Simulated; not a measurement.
# Ag2O, response to strain

Take Ag$_{2}$O (space group Pn-3m, No. 224) as the base.

```
Ag2O
1.0
    4.70672     0.00000     0.00000
    0.00000     4.70672     0.00000
    0.00000     0.00000     4.70672
Ag O
4 2
Cartesian
  3.53004   1.17668   3.53004
  1.17668   3.53004   3.53004
  3.53004   3.53004   1.17668
  1.17668   1.17668   1.17668
  0.00000   0.00000   0.00000
  2.35336   2.35336   2.35336
```

Cartesian axes are those of the cell as printed.

Strains are applied to the cell and any free atomic positions relax; under biaxial strain the out-of-plane vector relaxes too.

Computed with PBEsol/PAW, scalar-relativistic without spin-orbit coupling.

Notes on the quantities. energy relative to the base: free energy F; pressure: mean of the normal stresses, compression positive.

```csv
variant,energy relative to the base,pressure,volume per atom
base,0 meV/atom,0.0 GPa,17.38 Å³
"biaxial strain −3.00 %, plane normal [001], relaxed out of plane",?,0.1 GPa,?
"biaxial strain −2.40 %, plane normal [001], relaxed out of plane",+0.4 meV/atom,0.1 GPa,17.32 Å³
"biaxial strain −1.80 %, plane normal [001], relaxed out of plane",+0.2 meV/atom,0.1 GPa,17.34 Å³
"biaxial strain −1.20 %, plane normal [001], relaxed out of plane",+0.1 meV/atom,0.1 GPa,17.36 Å³
"biaxial strain −0.60 %, plane normal [001], relaxed out of plane",0.0 meV/atom,0.0 GPa,17.37 Å³
```

Task: What belongs in the blanks?

Result: 
- biaxial strain −3.00 %, plane normal [001], relaxed out of plane, energy relative to the base: +0.6 meV/atom
- biaxial strain −3.00 %, plane normal [001], relaxed out of plane, volume per atom: 17.30 Å³

PBEsol gives the base no gap, though real Ag2O is a semiconductor; the 7×7×7 mesh was chosen for an insulator and is coarse for a gapless state. Whether these cells are dynamically stable was not tested. No Hubbard U is applied. All final runs are without spin polarisation.
